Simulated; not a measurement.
A computed series for CdSe: response to strain

Start from CdSe in the zinc blende structure (space group F-43m, No. 216; a = 6.133 Å). Axes: x, y, z lie along the cube axes.

Strains are applied to the cell and any free atomic positions relax.

Level of theory: r2SCAN, spin-orbit coupling left out.

Candidates:
(a) uniaxial strain ε_zz = +1.00 %
(b) uniaxial strain ε_zz = +3.00 %
(c) uniaxial strain ε_zz = +2.00 %

Notes on the quantities. energy relative to the base: free energy F.

**Question.** Order them by energy relative to the base, lowest first.

**Answer.** (a) uniaxial strain ε_zz = +1.00 % (+0.5 meV/atom), (c) uniaxial strain ε_zz = +2.00 % (+2.2 meV/atom), (b) uniaxial strain ε_zz = +3.00 % (+5.0 meV/atom)

Stability against distortions was not tested.
